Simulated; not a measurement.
A self-consistent single point of LuBi (I4mm, 2 atoms in the cell) with the unnamed code.

Computed with LDA (PW92), default PAW files made with PBE (plane waves; the unnamed code).

```xyz
2
Lattice="0.0000 3.1175 3.1175 3.1175 0.0000 3.1175 3.1175 3.1175 0.0000" Properties=species:S:1:pos:R:3 pbc="T T T"
Lu     3.1175     3.1175     3.1675
Bi     0.0000     0.0000     0.0000
```

Reference input (self-consistent single point, DFT, LDA (PW92), plane waves, default PAW files made with PBE): basis.ecutwfc = 30.9 Ry; kpoints.mp_grid.grid = 9 9 9; hamiltonian.xc = lda; hamiltonian.pseudopotentials = {kind: paw} (the program's default PAW files); scf.occupations.method = fermi_dirac; scf.occupations.width = 0.0073 Ry. This run's input differs from it in these lines:

Unnamed-code input:
```diff
@@ -13,3 +13,3 @@
   mp_grid:
-    grid: [9, 9, 9]
+    grid: [11, 11, 11]
 hamiltonian:
@@ -20,4 +20,3 @@
   occupations:
-    method: fermi_dirac
-    width: 0.0073 Ry
+    method: tetrahedron
 output:
```

Output, abridged:

```
SCF iter   1: F=—  HF=-26580.353979 eV  |F-HF|=—  |Δ(HF+E_count)|=         —  Δρ=3.40e-3  dr2=3.96e-3  ethr=1.77e-3  ⟨swp⟩=5.4  Hψ=14610  notcnv=0
all-band conjugate gradients solve this SCF's bands
preconditioner: auto → Kerker (q_TF=auto, 2.546 Å⁻¹)
SCF iter   2: F=—  HF=-26580.350933 eV  |F-HF|=—  |Δ(HF+E_count)|=   3.05e-3  Δρ=2.12e-3  dr2=1.76e-3  ethr=9.90e-6  ⟨swp⟩=3.0  Hψ=9227  notcnv=0  defer=1
SCF iter   3: F=—  HF=-26580.350538 eV  |F-HF|=—  |Δ(HF+E_count)|=   3.95e-4  Δρ=1.23e-3  dr2=7.27e-4  ethr=4.39e-6  ⟨swp⟩=3.5  Hψ=7487  notcnv=0  defer=1
   [... lines left out ...]
SCF iter   7: F=—  HF=-26580.350308 eV  |F-HF|=—  |Δ(HF+E_count)|=   1.22e-6  Δρ=1.75e-5  dr2=1.57e-7  ethr=2.00e-9  ⟨swp⟩=3.0  Hψ=6385  notcnv=0  defer=1
SCF iter   8: F=-26580.350308 eV  HF=-26580.350308 eV  |F-HF|=3.91e-8  |Δ(HF+E_count)|=   5.64e-7  Δρ=4.98e-6  dr2=1.53e-8  ethr=2.50e-10  ⟨swp⟩=6.9  Hψ=16809  notcnv=0
the band table was not solved further: it holds the bands as the self-consistency loop left them (on a frozen-density pass, as that pass's own solve left …
SCF 1 converged in 8 iterations: F = -26580.350308 eV  dr2 = 1.53e-8
Stability not checked (fill_not_monotonic)
Free energy (F): -26580.350308 eV
Internal energy: -26580.350293 eV  (E = F + TS)
E sigma→0 (E₀):  -26580.350308 eV
Entropy (-TS):   -0.000015 eV (-0.008 meV/atom)
Fermi energy:    12.242186 eV
--- Forces (eV/Å), atoms counted from 1 ---
  atom   1  Lu     0.00000000     0.00000000    -0.18184546
  atom   2  Bi     0.00000000     0.00000000     0.18184988
--- Stress (GPa, compression-positive) ---
       -4.653490       0.000000       0.000000
        0.000000      -4.653490       0.000000
        0.000000       0.000000      -4.488908
  P = ⅓ Tr σ = -4.5986 GPa (-45.986 kbar)
  The stress holds the Pulay correction. Without it, at fixed plane waves, as pw.x and ABINIT print it: P = -4.6290 GPa
```

The run converged in 8 iterations. Against the reference run the free energy rises by 2.3 meV/atom, the pressure hardly changes (-4.66 to -4.60 GPa) and the largest force goes from 0.192 to 0.182 eV/Å. The rise in free energy doesn't measure the mesh's convergence: the reference's free energy holds a smearing entropy term of -5.95 meV/atom, which is all but absent here. In a metal, the forces and stress printed with tetrahedron occupations need not agree exactly with the slope of the energy, so the changes in force and pressure aren't purely an effect of the mesh either.

The starting cell comes from a database of computed structures (which also holds hypothetical and non-ambient phases and stackings), without a prior relaxation at this level. Its lattice was rescaled by up to half a per cent. One atom was moved a little off its site on purpose, which lowers the symmetry of the rock-salt structure to I4mm. With a pressure of about -5 GPa the cell is away from its equilibrium volume at this level. The unnamed code's pressure includes its estimate of the finite-basis (Pulay) stress.
